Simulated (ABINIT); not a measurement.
## Input and output of a self-consistent single point for BaN2 (C2/c, 6 atoms in the cell) (ABINIT)

Computed with PBEsol, norm-conserving pseudopotentials (PseudoDojo nc-sr-04 PBEsol standard) (plane waves; ABINIT).

The input file:

```
# BaN2, PseudoDojo nc-sr-04 PBEsol standard
pp_dirpath "./"
pseudos "Ba.upf, N.upf"
acell 4.2472835782 4.2472835782 7.3577101576 Angstrom
rprim
         0.8496098585   -0.5274116877    0.0000000000
         0.8496098585    0.5274116877    0.0000000000
        -0.2606730843    0.0000000000    0.9654271299
natom 6
ntypat 2
znucl 56 7
typat 1 1 2 2 2 2
xred
         0.2040700000    0.7959300000    0.7500000000
         0.7959300000    0.2040700000    0.2500000000
         0.4439300000    0.1500100000    0.5452000000
         0.5560700000    0.8499900000    0.4548000000
         0.8499900000    0.5560700000    0.9548000000
         0.1500100000    0.4439300000    0.0452000000
ecut 42
occopt 3
tsmear 0.1 eV
nband 27
kptopt 1
ngkpt 6 6 4
nshiftk 1
shiftk 0 0 0
nstep 80
tolvrs 1.0e-10
prtwf 0
prtden 0
enunit 1
```

The program printed (abridged):

```
 Symmetries : space group C2/c (# 15); Bravais mC (1-face-center monocl.)

 -outvars: echo values of preprocessed input variables --------
            acell      8.0262027715E+00  8.0262027715E+00  1.3904057163E+01 Bohr
             ecut      4.20000000E+01 Hartree
           enunit           1
              ixc     -116133
         kptrlatt        6    0    0      0    6    0      0    0    4
          kptrlen      4.81572166E+01
            natom           6
            nband          27
            ngfft          48      48      90
             nkpt          47
            nstep          80
             nsym           4
           ntypat           2
           occopt           3
            rprim      8.4960985850E-01 -5.2741168770E-01  0.0000000000E+00
                       8.4960985850E-01  5.2741168770E-01  0.0000000000E+00
                      -2.6067308430E-01  0.0000000000E+00  9.6542712990E-01
          spgroup          15
           tolvrs      1.00000000E-10
           tsmear      3.67493254E-03 Hartree
            typat      1  1  2  2  2  2
             xred      2.0407000000E-01  7.9593000000E-01  7.5000000000E-01
                       7.9593000000E-01  2.0407000000E-01  2.5000000000E-01
                       4.4393000000E-01  1.5001000000E-01  5.4520000000E-01
                       5.5607000000E-01  8.4999000000E-01  4.5480000000E-01
                       8.4999000000E-01  5.5607000000E-01  9.5480000000E-01
                       1.5001000000E-01  4.4393000000E-01  4.5200000000E-02
            znucl       56.00000    7.00000

== DATASET  1 ==================================================================

 Real(R)+Recip(G) space primitive vectors, cartesian coordinates (Bohr,Bohr^-1):
 R(1)=  6.8191410 -4.2331131  0.0000000  G(1)=  0.0733230 -0.1181164  0.0197978
 R(2)=  6.8191410  4.2331131  0.0000000  G(2)=  0.0733230  0.1181164  0.0197978
 R(3)= -3.6244135  0.0000000 13.4233540  G(3)=  0.0000000  0.0000000  0.0744970
 Unit cell volume ucvol=  7.7496232E+02 bohr^3
 Angles (23,13,12)=  1.02795413E+02  1.02795413E+02  6.36614785E+01 degrees

 getcut: wavevector=  0.0000  0.0000  0.0000  ngfft=  48  48  90
         ecut(hartree)=     42.000   => boxcut(ratio)=   2.05027

12 -116133 3 -1 1938                          pspcod,pspxc,lmax,lloc,mmax
     nproj     2     2     2     2

12 -116133 1 -1 1058                          pspcod,pspxc,lmax,lloc,mmax
     nproj     2     2     0     0

   2.64739727E+03                                ecore*ucvol(ha*bohr**3)

_setup2: Arith. and geom. avg. npw (full set) are   10075.424   10075.417

--- !BeginCycle
solver: {iscf: 7, nstep: 80, nline: 4, wfoptalg: 0, }
tolerances: {tolvrs: 1.00E-10, }
...

     iter   Etot(hartree)      deltaE(h)  residm     vres2
 ETOT  1  -97.284442004399    -9.728E+01 8.062E-02 9.040E+02
 ETOT  2  -97.404784016090    -1.203E-01 1.089E-02 5.249E+02
 ETOT  3  -97.486358702432    -8.157E-02 5.590E-03 1.550E+01
 ETOT  4  -97.488380527879    -2.022E-03 3.744E-03 1.043E-01
 ETOT  5  -97.488407237268    -2.671E-05 3.198E-03 3.388E-03
 ETOT  6  -97.488408887394    -1.650E-06 1.251E-03 1.405E-03
   [... 3 lines left out ...]
 ETOT 10  -97.488409209516    -5.311E-10 2.275E-04 1.684E-07
 ETOT 11  -97.488409209609    -9.362E-11 1.881E-04 4.126E-08
 ETOT 12  -97.488409209627    -1.801E-11 1.864E-04 3.962E-10
 ETOT 13  -97.488409209630    -2.871E-12 2.661E-04 1.169E-09
 ETOT 14  -97.488409209631    -1.847E-13 1.352E-04 7.414E-11

 At SCF step   14       vres2   =  7.41E-11 < tolvrs=  1.00E-10 =>converged.

 Cartesian components of stress tensor (hartree/bohr^3)
  sigma(1 1)=  1.34832062E-04  sigma(3 2)=  0.00000000E+00
  sigma(2 2)=  1.73968387E-04  sigma(3 1)=  1.41025328E-05
  sigma(3 3)=  1.40694112E-04  sigma(2 1)=  0.00000000E+00

 ----iterations are completed or convergence reached----

 reduced coordinates (array xred) for    6 atoms
       0.204070000000      0.795930000000      0.750000000000
       0.795930000000      0.204070000000      0.250000000000
       0.443930000000      0.150010000000      0.545200000000
       0.556070000000      0.849990000000      0.454800000000
       0.849990000000      0.556070000000      0.954800000000
       0.150010000000      0.443930000000      0.045200000000
 cartesian forces (eV/Angstrom) at end:
    1     -0.00000000000000    -0.25619655707380    -0.00000000000000
    2      0.00000000000000     0.25619655707380     0.00000000000000
    3     -0.11254806244695    -0.16649801528690    -0.10168547444873
    4      0.11254806244695     0.16649801528690     0.10168547444873
    5      0.11254806244695    -0.16649801528690     0.10168547444873
    6     -0.11254806244695     0.16649801528690    -0.10168547444873
 frms,max,avg= 1.3625705E-01 2.5619656E-01   0.000E+00  0.000E+00  0.000E+00 e/A
 length scales=  8.026202771501  8.026202771501 13.904057163015 bohr
              =  4.247283578200  4.247283578200  7.357710157600 angstroms
 Fermi (or HOMO) energy (eV) =   6.64207   Average Vxc (eV)=  -9.80942
 Eigenvalues (   eV  ) for nkpt=  47  k points:
 kpt#   1, nband= 27, wtk=  0.00694, kpt=  0.0000  0.0000  0.0000 (reduced coord)
 -21.25658  -21.14156  -15.30742  -15.15805   -6.71499   -6.33132   -6.32540   -6.31602
  -6.25134   -6.20259   -3.42161   -3.39087   -0.33733   -0.09932    0.00677    0.06089
   0.47410    0.76893    5.93755    5.94486    6.22506    7.02586    8.95402    9.22622
  10.04528   10.06892   10.32912
 prteigrs : prtvol=0 or 1, do not print more k-points.

--- !EnergyTerms
comment             : Components of total free energy in Hartree
kinetic             :  4.06598222544121E+01
hartree             :  1.77908225180872E+01
xc                  : -2.50203257312941E+01
Ewald energy        : -7.40631710576244E+01
psp_core            :  3.41616256799646E+00
local_psp           : -6.43773706089734E+01
non_local_psp       :  4.10977174971532E+00
internal            : -9.74842883076809E+01
'-kT*entropy'       : -4.12090194968467E-03
total_energy        : -9.74884092096305E+01
total_energy_eV     : -2.65279452490402E+03
band_energy         : -7.73665805146919E+00
...

-Cartesian components of stress tensor (GPa)         [Pressure= -4.4082E+00 GPa]
- sigma(1 1)=  3.96689556E+00  sigma(3 2)=  0.00000000E+00
- sigma(2 2)=  5.11832578E+00  sigma(3 1)=  4.14910769E-01
- sigma(3 3)=  4.13936299E+00  sigma(2 1)=  0.00000000E+00

 Calculation completed.
```

The run converged in 14 iterations.

The starting cell comes from a database of computed structures (which also holds hypothetical and non-ambient phases and stackings), without a prior relaxation at this level. Its lattice was rescaled by a random factor within 2.5 % of one. With a pressure of about -4 GPa the cell is away from its equilibrium volume at this level. The run gives no clean gap (levels at the Fermi energy touch, overlap or are partly filled at this smearing), which alone does not show that the compound is a metal.

Cost on one core of a shared machine: roughly 20 min.
